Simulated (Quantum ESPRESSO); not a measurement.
Checking a run of Quantum ESPRESSO on LaAlO₃ (Pm-3m, 5 atoms in the cell). The aim is a self-consistent single point with DFT, PBE, plane waves, PseudoDojo standard norm-conserving (PBE) pseudopotentials.

Cell that was meant: a = 3.8643 Å, b = 3.8643 Å, c = 3.8643 Å, α = 90.00°, β = 90.00°, γ = 90.00°.

Part of the input:

```fortran
 ibrav = 0,
 nat = 5,
 ntyp = 3,
 ecutwfc = 55,
 occupations = 'fixed',
 nbnd = 22,
/
```

Output (repeated stretches shortened):

```
     Message from routine setup:
     using ibrav=0 with symmetry is DISCOURAGED, use correct ibrav instead
     G-vector sticks info
   [... lines left out ...]

     number of k points=    20
                       cart. coord. in units 2pi/alat
        k(    1) = (   0.0000000   0.0000000   0.0000000), wk =   0.0092593
        k(    2) = (   0.0000000   0.0000000   0.1666667), wk =   0.0555556
        k(    3) = (   0.0000000   0.0000000   0.3333333), wk =   0.0555556
   [... 17 lines left out ...]

     Dense  grid:    21559 G-vectors     FFT dimensions: (  36,  36,  36)

     Initial potential from superposition of free atoms

     starting charge      31.9886, renormalised to      32.0000
     Self-consistent Calculation

     iteration #  1     ecut=    55.00 Ry     beta= 0.70

     total energy              =    -174.17885300 Ry
     estimated scf accuracy    <       1.12759309 Ry

     iteration #  2     ecut=    55.00 Ry     beta= 0.70

     total energy              =    -174.39078394 Ry
     estimated scf accuracy    <       1.53034905 Ry

     iteration #  3     ecut=    55.00 Ry     beta= 0.70

     total energy              =    -174.70901174 Ry
     estimated scf accuracy    <       0.01079015 Ry

   [... 5 blocks of this kind left out ...]

     iteration #  9     ecut=    55.00 Ry     beta= 0.70
     c_bands:  2 eigenvalues not converged

     total energy              =    -174.72009698 Ry
     estimated scf accuracy    <          4.7E-10 Ry

     iteration # 10     ecut=    55.00 Ry     beta= 0.70
     c_bands:  1 eigenvalues not converged
     End of self-consistent calculation

     highest occupied, lowest unoccupied level (ev):    10.8936   14.1103

!    total energy              =    -174.72009698 Ry
     estimated scf accuracy    <          7.3E-11 Ry

     convergence has been achieved in  10 iterations

     Forces acting on atoms (cartesian axes, Ry/au):

     atom    1 type  1   force =     0.00000000    0.00000000    0.00000000
   [... zero for the other atoms too ...]

     Total force =     0.000000     Total SCF correction =     0.000000

          total   stress  (Ry/bohr**3)                   (kbar)     P=     -229.52
  -0.00156026   0.00000000   0.00000000         -229.52        0.00        0.00
   0.00000000  -0.00156026   0.00000000            0.00     -229.52        0.00
   0.00000000   0.00000000  -0.00156026            0.00        0.00     -229.52

   JOB DONE.
```

Problem. Is anything amiss in this input, and did it matter?

Solution. The run is not sound. The fault is an energy in the wrong unit. A bare number is read in the key's own unit, and eV, Ry (13.6 eV) and Ha (27.2 eV) lie far apart, so the setting ends up far from the one that was meant. To fix it, convert the value to the unit that the key expects. The run converged in 10 iterations without an error; against the sound input the free energy rises by 212 meV/atom, the pressure goes from -7.82 to -22.95 GPa and the gap on the mesh goes from 3.433 to 3.217 eV.

The sound input it was made from differs as follows (other fixes are possible):
```diff
- ecutwfc = 55,
+ ecutwfc = 110,
```

With that input, the run converged in 12 iterations: free energy E − TS -2378.2471 eV; top of the valence band (on the code's own zero) 10.74 eV; gap on the k-point mesh 3.43 eV; pressure -7.82 GPa (DFT, PBE, plane waves, PseudoDojo standard norm-conserving (PBE) pseudopotentials).

On the sound input: the starting cell comes from a database of computed structures (which also holds hypothetical and non-ambient phases and stackings), without a prior relaxation at this level. Its lattice was rescaled by a random factor within 2.5 % of one. With a pressure of about -8 GPa the cell is away from its equilibrium volume at this level.
